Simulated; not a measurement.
## bcc W (0 0 1) on polar orthorhombic HfO2 (1 0 0), one O vacancy in the substrate about 2 Å from each interface (film strained to the substrate, started from cuts of the bulks and a machine-learned relaxation; slabs Hf20O46 and W30, which can lie off the formulas)

A periodic stack without vacuum, bcc W (0 0 1) on polar orthorhombic HfO2 (1 0 0), one O vacancy in the substrate about 2 Å from each interface (film strained to the substrate, started from cuts of the bulks and a machine-learned relaxation; slabs Hf20O46 and W30, which can lie off the formulas): substrate slab Hf20O46, film W30, surface cells [[-1, 1], [-1, -1]] and [[-2, 1], [-1, -2]], film strained by +0.7 and +1.3 %, outermost planes O/O and W/W as cut, which need not be the usual terminations and can put a slab off its formula.

The start was prepared with a machine-learned potential, and the result is one local minimum, with the in-plane cell held and forces under 0.04 eV/Å; the film can end far from its bulk form.

These are PBE (plane waves to 420 eV, PAW) values and carry that method's errors. Scalar-relativistic, without spin–orbit coupling; the runs are not spin-polarised. Its k-point mesh 4×4×1, Fermi–Dirac width 0.05 eV.

- interface area: 51.7 Å²
- period: 26.01 Å
- heights between the nearest atoms of the two slabs at the two interfaces: 0.89 and 1.16 Å
- Hf–W contacts across the interfaces within 1.22 times the sum of covalent radii: 20, mean 3.61 Å
- O–W contacts across the interfaces within 1.22 times the sum of covalent radii: 17, mean 2.05 Å

```
CELL_PARAMETERS angstrom
      7.19023     0.00009    -0.14273
     -0.04475     7.19133     0.03441
      0.06073     1.32260    26.01839
ATOMIC_POSITIONS crystal
  Hf 0.29317 0.02505 0.08580
  Hf 0.70297 0.49544 0.09627
  Hf 0.48259 0.72275 0.18962
  Hf 0.96136 0.23830 0.18340
  Hf 0.80341 0.96963 0.09099
  Hf 0.19530 0.45946 0.05789
  Hf 0.46167 0.22182 0.20914
  Hf 0.96270 0.72374 0.21229
  O  0.94151 0.96301 0.17006
  O  0.49793 0.45956 0.16198
  O  0.76201 0.22582 0.12084
  O  0.86747 0.09994 0.02006
  O  0.29346 0.72779 0.03811
  O  0.49995 0.42259 0.04671
  O  0.06642 0.87904 0.08817
  O  0.53965 0.02422 0.04735
  O  0.92252 0.47629 0.04606
  O  0.22874 0.21526 0.02312
  O  0.75088 0.76202 0.02637
  O  0.18034 0.26470 0.11934
  O  0.64486 0.75474 0.12377
  O  0.40992 0.99321 0.16197
  O  0.91489 0.51831 0.16192
  Hf 0.21742 0.95895 0.32112
  Hf 0.72561 0.46181 0.32256
  Hf 0.47940 0.69030 0.40485
  Hf 0.98639 0.20101 0.40786
  Hf 0.71968 0.97042 0.29590
  Hf 0.22432 0.46078 0.29399
  Hf 0.47390 0.17147 0.42804
  Hf 0.97808 0.69554 0.43408
  O  0.03584 0.92814 0.38620
  O  0.53251 0.42130 0.38807
  O  0.27899 0.68127 0.33743
  O  0.78193 0.18371 0.34052
  O  0.73719 0.18149 0.23067
  O  0.23774 0.67140 0.22540
  O  0.49686 0.41836 0.27345
  O  0.99169 0.91437 0.27601
  O  0.44239 0.01308 0.27311
  O  0.94717 0.51166 0.27524
  O  0.19162 0.26860 0.23053
  O  0.69000 0.76008 0.23642
  O  0.18530 0.23422 0.34269
  O  0.67716 0.73244 0.34095
  O  0.43069 0.96995 0.38175
  O  0.93060 0.47681 0.38619
  Hf 0.24571 0.93073 0.54405
  Hf 0.78876 0.45461 0.56587
  Hf 0.74500 0.94782 0.51649
  Hf 0.20614 0.44502 0.52330
  O  0.03625 0.91514 0.60203
  O  0.56073 0.34788 0.61088
  O  0.32059 0.66630 0.54992
  O  0.78028 0.18289 0.54940
  O  0.75041 0.14586 0.44591
  O  0.25905 0.62531 0.44972
  O  0.02019 0.89824 0.49381
  O  0.46425 0.00030 0.49493
  O  0.94576 0.49631 0.49789
  O  0.21680 0.25070 0.45563
  O  0.70268 0.74611 0.44934
  O  0.26998 0.21157 0.56860
  O  0.70539 0.71864 0.56213
  O  0.43106 0.94178 0.61299
  O  0.04962 0.47895 0.59420
  W  0.63305 0.02361 0.72871
  W  0.83708 0.62561 0.72620
  W  0.23458 0.82275 0.72676
  W  0.42999 0.43223 0.72918
  W  0.03655 0.21865 0.72517
  W  0.52489 0.77708 0.66797
  W  0.70934 0.33680 0.67638
  W  0.12416 0.49728 0.66580
  W  0.36802 0.19219 0.64730
  W  0.95075 0.92839 0.66709
  W  0.64187 0.00237 0.84892
  W  0.84175 0.59878 0.84880
  W  0.24158 0.79883 0.84740
  W  0.43966 0.40141 0.84913
  W  0.04200 0.20071 0.84768
  W  0.53761 0.71287 0.78942
  W  0.73836 0.31452 0.79081
  W  0.13522 0.51212 0.78894
  W  0.33580 0.11280 0.78733
  W  0.93746 0.91079 0.78918
  W  0.64548 0.98306 0.97559
  W  0.82954 0.60928 0.97217
  W  0.26187 0.78070 0.96625
  W  0.46836 0.36501 0.97070
  W  0.03753 0.16003 0.96517
  W  0.54087 0.68785 0.90999
  W  0.74156 0.29193 0.90994
  W  0.14392 0.48930 0.91238
  W  0.34789 0.08784 0.90820
  W  0.94690 0.88569 0.90820
```
